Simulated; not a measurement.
Consider HfO₂ (space group P4_2/nmc, No. 137; a = 3.568 Å, c = 5.167 Å).

Levels (PAW, earlier PAW set): PBEsol (420 eV, no SOC); r2SCAN (500 eV, no spin-orbit coupling).

Its gap is 4.57 eV with PBEsol and 5.22 eV with r2SCAN.

It is then changed as follows: a hydrostatic pressure of 50 GPa.

With PBEsol the gap becomes 4.00 eV.

Question: If the r2SCAN correction stayed the same, what would the r2SCAN gap be, and what does the r2SCAN run give?

Answer: A rigid correction of +0.65 eV gives 4.65 eV. The r2SCAN run gives 4.69 eV, so the correction itself changes by +0.04 eV.

Single points use the geometry relaxed with PBEsol. With Hf present, leaving out spin-orbit coupling can change the band edges. Cell and atoms are relaxed under the load, which almost removes the tetragonal distortion: at 50 GPa the structure is nearly cubic fluorite. Stability against distortions was not tested. Competing high-pressure phases were not computed. This is not the structure that HfO2 has at room temperature and ambient pressure.
